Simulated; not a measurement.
# monoclinic HfO2 (0 0 1) on alpha cristobalite (0 0 1), 2 In on Hf sites and one O taken out at each interface (film strained to the substrate, faces as cut)

A periodic stack without vacuum, monoclinic HfO2 (0 0 1) on alpha cristobalite (0 0 1), 2 In on Hf sites and one O taken out at each interface (film strained to the substrate, faces as cut): substrate slab Si8O16, film In4Hf8O22, surface cells [[0, 1], [-1, 0]] and [[0, 1], [-1, 0]], film strained by -2.5 and -1.5 %, faces O/O and Hf/Hf as cut (like faces can put a slab off its formula).

The start was prepared with a machine-learned potential, and the result is one local minimum, with the in-plane cell held and forces under 0.04 eV/Å; the film can end far from its bulk form.

Level of theory: PBE (plane waves to 420 eV, PAW). Spin–orbit coupling is left out; the runs are not spin-polarised; PBE gaps are too small against experiment. Its k-point mesh 5×5×1, Fermi–Dirac width 0.05 eV.

- interface area = 25.8 Å²
- period = 33.24 Å
- gaps between the outermost planes at the two interfaces = 1.31 and 2.12 Å
- In–O contacts across the interfaces within 1.22 times the sum of covalent radii = 2, mean 2.16 Å
- In–Si contacts across the interfaces within 1.22 times the sum of covalent radii = 1, mean 2.69 Å
- O–Si contacts across the interfaces within 1.22 times the sum of covalent radii = 1, mean 1.64 Å

```
CELL_PARAMETERS angstrom
      5.08122     0.00004    -0.14494
     -0.00011     5.08305    -0.00069
      0.32754    -0.00484    33.23999
ATOMIC_POSITIONS crystal
  Si 0.00627 0.32633 0.15986
  Si 0.65167 0.91431 0.05975
  Si 0.49482 0.41151 0.10669
  Si 0.09678 0.83018 0.21305
  O  0.08816 0.53046 0.19477
  O  0.19808 0.35722 0.12075
  O  0.50372 0.71358 0.08879
  O  0.70607 0.38369 0.14315
  O  0.86077 0.83403 0.02939
  O  0.01911 0.02450 0.17495
  O  0.39390 0.89837 0.22743
  O  0.56976 0.21018 0.06986
  Si 0.04388 0.33481 0.37422
  Si 0.59887 0.91805 0.26639
  Si 0.53354 0.41542 0.32019
  Si 0.16444 0.84593 0.42603
  O  0.13509 0.54647 0.40776
  O  0.24759 0.33630 0.33631
  O  0.51687 0.71011 0.30023
  O  0.75693 0.41356 0.35487
  O  0.89098 0.85402 0.24888
  O  0.02491 0.04074 0.39221
  O  0.47690 0.93607 0.43263
  O  0.60421 0.21624 0.28288
  In 0.47521 0.52987 0.56576
  In 0.43025 0.99738 0.49298
  Hf 0.97421 0.05299 0.57650
  Hf 0.02921 0.56039 0.64556
  O  0.17156 0.73019 0.58878
  O  0.78605 0.87759 0.62824
  O  0.05369 0.85967 0.47201
  O  0.74763 0.34913 0.60234
  O  0.23511 0.25123 0.61902
  O  0.24026 0.24227 0.53575
  O  0.67694 0.86369 0.54073
  Hf 0.46244 0.63650 0.72668
  Hf 0.53099 0.11548 0.65804
  Hf 0.96581 0.19807 0.73993
  Hf 0.05522 0.71789 0.80752
  O  0.20204 0.88190 0.75169
  O  0.82258 0.04578 0.79543
  O  0.69661 0.95840 0.71241
  O  0.29759 0.80143 0.67059
  O  0.75985 0.51102 0.76716
  O  0.27179 0.41540 0.77715
  O  0.24120 0.33574 0.69746
  O  0.74611 0.42746 0.68519
  Hf 0.49042 0.80239 0.88512
  Hf 0.55309 0.28731 0.82146
  In 0.98420 0.41555 0.90626
  In 0.92583 0.91964 0.96345
  O  0.05858 0.28742 0.96573
  O  0.68907 0.14755 0.88168
  O  0.31855 0.97059 0.83244
  O  0.67454 0.66180 0.93597
  O  0.16968 0.80515 0.91790
  O  0.25873 0.48709 0.85656
  O  0.76166 0.60585 0.84723
```
